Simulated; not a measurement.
The parent structure is K$_{2}$Te in the anti-fluorite structure (space group Fm-3m, No. 225; a = 8.091 Å).

Level of theory: DFT with PBEsol, PAW potentials and a 420 eV plane-wave cutoff, no SOC.

Before the change:

Pressure: 0.01 GPa
Electron mass: 0.29 mₑ (at Γ)

Perturbation: every lattice vector is stretched by 2.50 %, atoms relaxed at fixed cell.

Estimate the effect on the mean gap deformation potential ΔEg/Δln V, pressure and electron mass.

The mean gap deformation potential ΔEg/Δln V is -2.2 eV; the pressure decreases by 0.90 GPa (0.01 GPa → -0.89 GPa); the electron mass stays 0.29 mₑ (at Γ).

Spin-orbit coupling, missing from the scalar runs, can matter with Te. The cells carry an imposed strain or load. Effective masses come from finite differences of ±0.01 Å⁻¹. No phonon test of stability was made.
